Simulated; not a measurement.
**Where PBE holds and where it fails for tetragonal perovskite PbTiO3**

Programs: an electronic-structure code.

```
property                                                       PBE  PBEsol  r²SCAN  HSE06  reference  PBE less reference
-------------------------------------------------  ---------------  ------  ------  -----  ---------  ------------------
band gap (eV), at the measured cell, all with SOC  1.71 (indirect)    1.67    2.02   2.89          –                   –
electronic dielectric constant ε∞                             6.08    6.98    5.94      –      6.25*              -2.7 %
dielectric constant ε0 (ions relaxed)                         32.6    61.7    40.0      –          –                   –
elastic constant C11 (GPa)                                     170     239     219    196       237*               -28 %
elastic constant C33 (GPa)                                    45.5    42.4    45.9   46.5        60*               -24 %
elastic constant C44 (GPa)                                    32.7    54.5    51.2   43.0        69*               -53 %
Voigt–Reuss–Hill bulk modulus (GPa)                           63.0    71.4    73.0   68.6          –                   –
polycrystal shear modulus (GPa)                               38.1    41.2    44.0   44.7          –                   –
Γ–Γ gap (eV), at the measured cell, all with SOC              3.13    3.10    3.54   4.72          –                   –
```

PBE is well off the measurement for the elastic constant C11 (-28 %); elastic constant C33 (-24 %); elastic constant C44 (-53 %).  In between, or not called against an uncorrected reference: high-frequency dielectric constant (-2.7 %). Where no measured value is used, PBE differs from HSE06 by -1.18 eV in the band gap; from r²SCAN by -18.5 % in the static dielectric constant; from HSE06 by -8.2 % in the Voigt–Reuss–Hill bulk modulus; from HSE06 by -14.8 % in the Voigt–Reuss–Hill shear modulus; from HSE06 by -1.59 eV in the direct gap at Γ.

A star marks values at room or unstated temperature without corrections; heat and zero-point motion as a rule enlarge cells and lower moduli and gaps.

Called well off beyond 25 % for the high-frequency dielectric constant (bounds picked here from the quality of each reference); against an uncorrected reference the elastic constant C11 is called beyond 10 % where a correction would as a rule widen the miss, else beyond 20 %; against an uncorrected reference the elastic constant C33 is called beyond 10 % where a correction would as a rule widen the miss, else beyond 20 %; against an uncorrected reference the elastic constant C44 is called beyond 10 % where a correction would as a rule widen the miss, else beyond 20 %.

Spin–orbit coupling is included in the two gap rows and left out of all others; its size isn't shown.

Differences are worked out from the printed values.

The references are measured values: high-frequency dielectric constant temperature unstated, elastic constant C11 room temperature, elastic constant C33 room temperature, elastic constant C44 room temperature.

Unless a row names a cell, each level is at its own relaxed cell. PBE's is far too tetragonal (a = 3.84 Å, c = 4.78 Å, against 3.904 and 4.152 Å measured at room temperature), so its elastic and dielectric values belong to that overstretched cell.

Density-functional gaps are differences of (generalised) Kohn–Sham levels.

The program's density-functional and Hartree–Fock values are scalar-relativistic unless marked +SOC, with PAW data made under PBE.

References as tabulated in arXiv:0803.1729; He and Franchini (2017), arXiv:1706.08159.
